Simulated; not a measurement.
Consider Mg₂Ge in the anti-fluorite structure (space group Fm-3m, No. 225; a = 6.286 Å). Axes: x, y, z lie along the cube axes.

Structures relaxed with plane-wave PAW DFT at the LDA level (unnamed code 420 eV), no spin-orbit coupling.

Base:

Simulated powder pattern, Co Kα, λ = 1.79026 Å (kinematic, ideal powder, no thermal factors, no anomalous dispersion; the 14 strongest lines at most, above 2 %, up to 2θ = 90°):

```
2θ (°)  I/Imax (%)    hkl
------  ----------  -----
28.56           93  (111)
33.09          4.6  (200)
47.50          100  (220)
56.36           43  (311)
69.44           16  (400)
76.73           18  (331)
88.46           35  (422)
```

After one change:

Simulated powder pattern, Co Kα, λ = 1.79026 Å (kinematic, ideal powder, no thermal factors, no anomalous dispersion; the 14 strongest lines at most, above 2 %, up to 2θ = 90°):

| 2θ (°) | I/Imax (%) |
|---|---|
| 28.23 | 35 |
| 29.19 | 100 |
| 33.55 | 6.7 |
| 47.56 | 75 |
| 48.80 | 69 |
| 56.23 | 17 |
| 57.33 | 30 |
| 57.87 | 15 |
| 70.51 | 23 |
| 76.19 | 6.3 |
| 77.61 | 6.7 |
| 79.02 | 12 |
| 87.68 | 13 |

Question: Which of these changes matches the shifts?
A. biaxial strain −2.50 %, plane normal [111], relaxed out of plane
B. biaxial strain +1.67 %, plane normal [111], relaxed out of plane
C. biaxial strain −2.08 %, plane normal [111], relaxed out of plane
D. biaxial strain +2.08 %, plane normal [111], relaxed out of plane

Answer: A, biaxial strain −2.50 %, plane normal [111], relaxed out of plane. Its volume per atom is 19.90 Å³ against 20.70 Å³, and its space group is R-3m (No. 166).

Whether these cells are dynamically stable was not tested. The final runs are not spin-polarised.
